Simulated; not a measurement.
Cu on the (0001) surface of alpha quartz (every outer O closed by H; a constructed slab, bottom: O), one in a cell of 22 Å², energies for each. Energies are against an atom of fcc Cu, without zero-point or thermal terms; each row is named by its start (#2, #3: further inequivalent places of a kind).

Host crystal: alpha quartz, with a band gap (PBE, scalar-relativistic without spin-orbit coupling).

Calculation: PBE (plane waves to 420 eV, PAW).

Set-up: 22 atoms, 9.4 Å thick at the start with caps and adatoms under the adsorbate (thin: gaps and levels are the slab's own); mesh 5x5x1; 0.01 eV smearing; dipole correction on; 10 atoms held, the rest relaxed; each run with such symmetry as its start has; spin-polarised, no spin-orbit, no U, no dispersion correction.

A negative adsorption energy means that the adsorbate is more stable on the surface than in its reference. Starts that drift may end in the same place. Heights count from the host atoms within 0.3 Å of the top one. Moments of ungapped slabs depend on the mesh.

```json
[
 {"starting site": "top H", "E_ads (eV)": "3.33", "height (Å)": "1.49", "nearest host atom (Å)": "O 2.09", "bonded to": "O", "change of the vacuum step (eV)": "0.57", "lateral drift (Å)": "1.5", "moment (μB)": "0.4"},
 {"starting site": "top O", "E_ads (eV)": "3.33", "height (Å)": "1.49", "nearest host atom (Å)": "O 2.08", "bonded to": "O", "change of the vacuum step (eV)": "0.60", "lateral drift (Å)": "0.6", "moment (μB)": "0.4"},
 {"starting site": "top H #2", "E_ads (eV)": "3.18", "height (Å)": "1.16", "nearest host atom (Å)": "O 2.06", "bonded to": "O", "change of the vacuum step (eV)": "0.63", "lateral drift (Å)": "1.7", "moment (μB)": "0.5"},
 {"starting site": "over Si at depth 1.0 Å", "E_ads (eV)": "3.35", "height (Å)": "1.51", "nearest host atom (Å)": "O 2.09", "bonded to": "O", "change of the vacuum step (eV)": "0.58", "lateral drift (Å)": "1.7", "moment (μB)": "0.0"}
]
```
